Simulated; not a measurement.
The reference is C in the diamond structure (space group Fd-3m, No. 227; a = 3.554 Å). Axes: x, y, z lie along the cube axes.

All numbers come from PBEsol, PAW, 420 eV (scalar-relativistic without spin-orbit coupling).

Strains are applied to the cell and any free atomic positions relax.

One change was made to it. Results:

| quantity | base | after |
|---|---|---|
| valence-band top at Γ (three highest levels, from the VBM) | 0.00, 0.00, 0.00 eV | 0.00, 0.00, -0.46 eV |
| energy relative to the base (free energy F) | 0 meV/atom | +16 meV/atom |

**Question.** Which change produced these results?
A. uniaxial strain ε_zz = +1.50 %
B. uniaxial strain ε_zz = +3.00 %
C. uniaxial strain ε_zz = +1.00 %
D. uniaxial strain ε_zz = −2.00 %

**Answer.** B, uniaxial strain ε_zz = +3.00 %. For comparison, the valence-band top at Γ in the other runs: uniaxial strain ε_zz = +1.00 % gives 0.00, 0.00, -0.15 eV; uniaxial strain ε_zz = −2.00 % gives 0.00, -0.31, -0.31 eV; uniaxial strain ε_zz = +1.50 % gives 0.00, 0.00, -0.23 eV.

The levels and masses belong to the bands next to the band gap. No phonon test of stability was made.
